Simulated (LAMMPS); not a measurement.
LAMMPS 22 Jul 2025, classical MD, MEAM (library.meam): Si, 5832 atoms.

* **task**: MD, nve
* **potential**: MEAM, library.meam
* **copies of the repeat unit**: 9×9×9
* **shape (slab and sphere leave vacuum in the box)**: bulk
* **neighbor skin**: 2 Å
* **neigh_modify**: every 1 delay 0 check yes
* **newton**: on (default)
* **atom_modify sort (bins of 2 Å where set)**: 1000 (default)
* **comm_style**: brick (default)
* **box**: 48.9 × 48.9 × 48.9 Å
* **start**: generated diamond lattice, warmed in an untimed run

All runs start from one configuration, warmed at this fixed volume for 1000 steps under a thermostat at 100 K. The run at the shortest step has a mean temperature of 101 K and a mean pressure of 0.3 GPa.

Each run covers about 2.0 ps at constant energy (mean temperature 101 K at the shortest step); σ is the standard deviation over the printed steps. One run each, on a shared machine, so no times are given.

Steps tried: 0.5 fs, 1 fs, 2 fs, 2.5 fs, 4 fs, 5 fs, 8 fs, 10 fs, 16 fs, 20 fs, 32 fs.

Task: What is the longest step at which the total energy fluctuates by under 5 % of the kinetic energy's fluctuation?

Result: 2.5 fs. The run fails or blows up at 10 fs, 16 fs, 20 fs, 32 fs.

```
time step  σ(E total)/σ(E kinetic)  last minus first total energy (meV/atom)  mean temperature (K)
---------  -----------------------  ----------------------------------------  --------------------
0.5 fs                      0.0010                               under 0.001                   101
1 fs                        0.0041                               under 0.001                   101
2 fs                         0.016                                   +0.0022                   101
2.5 fs                       0.026                                   +0.0049                   100
4 fs                         0.071                                    +0.016                  99.1
5 fs                          0.12                                    +0.049                  97.9
8 fs                          0.42                                     +0.48                  92.8
10 fs            stops: Lost atoms                                         —                     —
16 fs            stops: Lost atoms                                         —                     —
20 fs            stops: Lost atoms                                         —                     —
32 fs            stops: Lost atoms                                         —                     —
```

The bar is a choice.
